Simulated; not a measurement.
Consider AlN in the zinc blende structure (space group F-43m, No. 216).

```
CELL_PARAMETERS angstrom
      0.00000     2.20159     2.20159
      2.20159     0.00000     2.20159
      2.20159     2.20159     0.00000
ATOMIC_POSITIONS crystal
  Al 0.00000 0.00000 0.00000
  N  0.25000 0.25000 0.25000
```

Cartesian axes are those of the cell as printed.

Method: PBE (PAW; 420 eV plane waves; scalar-relativistic without spin-orbit coupling).

Strains are applied to the cell and any free atomic positions relax; under biaxial strain the out-of-plane vector relaxes too.

One change was made to it. Results:

The valence-band top at Γ (three highest levels, from the VBM) goes from 0.00, 0.00, 0.00 eV to 0.00, -0.20, -0.20 eV; the shortest interatomic distance grows by 0.0038 Å (1.907 Å → 1.910 Å); the band gap shrinks by 0.17 eV (3.31 eV → 3.14 eV); the smallest direct gap shrinks by 0.45 eV (3.98 eV → 3.53 eV).

### Question
Name the change that was made.
(A) biaxial strain +2.50 %, plane normal [111], relaxed out of plane
(B) biaxial strain +0.42 %, plane normal [111], relaxed out of plane
(C) biaxial strain −2.08 %, plane normal [111], relaxed out of plane
(D) biaxial strain +2.08 %, plane normal [111], relaxed out of plane
(E) biaxial strain +1.67 %, plane normal [111], relaxed out of plane

### Answer
D, biaxial strain +2.08 %, plane normal [111], relaxed out of plane. For comparison, the valence-band top at Γ in the other runs: biaxial strain −2.08 %, plane normal [111], relaxed out of plane gives 0.00, 0.00, -0.26 eV; biaxial strain +1.67 %, plane normal [111], relaxed out of plane gives 0.00, -0.17, -0.17 eV; biaxial strain +2.50 %, plane normal [111], relaxed out of plane gives 0.00, -0.24, -0.24 eV; biaxial strain +0.42 %, plane normal [111], relaxed out of plane gives 0.00, -0.05, -0.05 eV.

No phonon test of stability was made. This is not the structure that AlN has at room temperature and ambient pressure.
